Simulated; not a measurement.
Mo, response to strain

Take Mo in the bcc (W type) structure (space group Im-3m, No. 229; a = 3.1611 Å; relaxed with 0.1 eV smearing) as the base. Axes: x, y, z lie along the cube axes.

Strains are applied to the cell and any free atomic positions relax.

The values are results of plane-wave PAW DFT at the PBE level (unnamed code 420 eV), no spin-orbit coupling, not measurements.

Notes on the quantities. energy relative to the base: free energy F; pressure: mean of the normal stresses, compression positive.

| change | energy relative to the base | shortest interatomic distance | pressure |
|---|---|---|---|
| base | 0 meV/atom | 2.738 Å | 0.0 GPa |
| tensor shear ε_xy = +1.43 % | ___ | ___ | 0.2 GPa |
| tensor shear ε_xy = +0.86 % | +1.4 meV/atom | 2.722 Å | 0.1 GPa |
| tensor shear ε_xy = +1.71 % | +5.7 meV/atom | 2.707 Å | 0.2 GPa |
| tensor shear ε_xy = +2.00 % | +7.8 meV/atom | 2.701 Å | 0.3 GPa |
| tensor shear ε_xy = +0.29 % | +0.2 meV/atom | 2.732 Å | 0.0 GPa |
| tensor shear ε_xy = +0.57 % | +0.6 meV/atom | 2.727 Å | 0.0 GPa |
| tensor shear ε_xy = +1.14 % | +2.5 meV/atom | 2.717 Å | 0.1 GPa |

Task: Some entries are withheld; estimate them.

Result: 
- tensor shear ε_xy = +1.43 %, energy relative to the base: +4.0 meV/atom
- tensor shear ε_xy = +1.43 %, shortest interatomic distance: 2.712 Å

No phonon test of stability was made. All final runs are without spin polarisation.
